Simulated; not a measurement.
# W: biaxial strain +1.11 %, plane normal [110], relaxed out of plane

Start from W in the bcc (W type) structure (space group Im-3m, No. 229; a = 3.184 Å). Axes: x, y, z lie along the cube axes.

It is then changed as follows: biaxial strain +1.11 %, plane normal [110], relaxed out of plane (Cartesian); in-plane vectors clamped, the third vector and the atoms free.

All numbers come from plane-wave PAW DFT at the PBE level (unnamed code 420 eV), spin-orbit coupling left out. Γ-centred 20×20×20 mesh, Fermi–Dirac width 0.05 eV.

Volume per atom: 16.35 Å³ (base 16.13 Å³)
Space group: Fmmm (No. 69) (base Im-3m (No. 229))
Shortest interatomic distance: 2.751 Å (base 2.757 Å)
Energy relative to the base (free energy F): +6.6 meV/atom
Pressure (mean of the normal stresses, compression positive): -3.8 GPa (base 0.0 GPa)
Band gap: zero (base zero)
Out-of-plane strain: -0.88 % (rough)
Mean in-plane stress (compression positive): -5.8 GPa (rough)

Final structure (turned so that z lies along the plane normal):

```yaml
crystal:
  lattice:
    - [2.78761, 0.00000, 0.00000]
    - [-0.92920, 2.62818, 0.00000]
    - [0.92920, 1.31409, 2.23123]
  atoms:
    - { symbol: W, position: [0.00000, 0.00000, 0.00000] }
```

Without a gap, meshes like the base's 20×20×20 leave anisotropic stresses uncertain by several tenths of a GPa, and small strain energies with them. No phonon test of stability was made. All final runs are without spin polarisation.
